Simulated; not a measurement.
**MgSe: energy against strain**

MgSe (rock salt, Fm-3m, 20.230 Å³/atom at rest) under an equal strain ε in the (111) plane with the normal axis free, as in a coherent film. PBEsol in a plane-wave DFT program (PAW, default set), 420 eV, 10×10×10 Γ-centred mesh, Fermi-Dirac smearing 0.05 eV; ions are relaxed within the symmetry of each cell.

Here s stands for strain and y for E less E0.

```
strain (%)  E less E0 (meV/atom)
----------  --------------------
-1.25                       2.78
-0.83                       1.22
-0.42                       0.31
0.00                        0.00
0.42                        0.30
0.83                        1.17
1.25                        2.62
2.50                           ?
```

The 7 complete rows are fitted with a parabola, y against s. Least squares gives y = 0.001 - 0.0506·s + 1.7279·s². Residuals (row less fit): 0.016, -0.013, -0.017, -0.001, 0.015, 0.021, -0.018; standard error 0.021 (degrees of freedom: 4). Twice the quadratic coefficient over the volume, 2 × 1.7279 meV × 10⁴ × 0.1602 / 20.230 Å³, is twice the biaxial elastic modulus of this plane = 274 ± 2 GPa.

Task: What does the fit predict for y at s = 2.50, and how far is the calculated value from it?

Result: y = 0.001 - 0.0506 × 2.50 + 1.7279 × 2.50² = 10.674 meV/atom. The calculation gives 10.21 meV/atom, 0.464 meV/atom below the prediction (4.5 % of the range of y in the table). The row lies outside the fitted rows, so this is an extrapolation. From the scatter of the fitted rows alone, a prediction at this place has a standard error of 0.079 meV/atom, so the miss is 5.9 times that.

One order more, fitted to all 13 runs of the series, follows each within 0.01, so the miss is the next term of a smooth law. Rows are the converged runs of the series near zero and its far end; series whose fitted rows scatter by over a few per cent of the range, as at a crossing or softening among them, aren't shown in this form. Most that stay on the fit to the last digits aren't either.
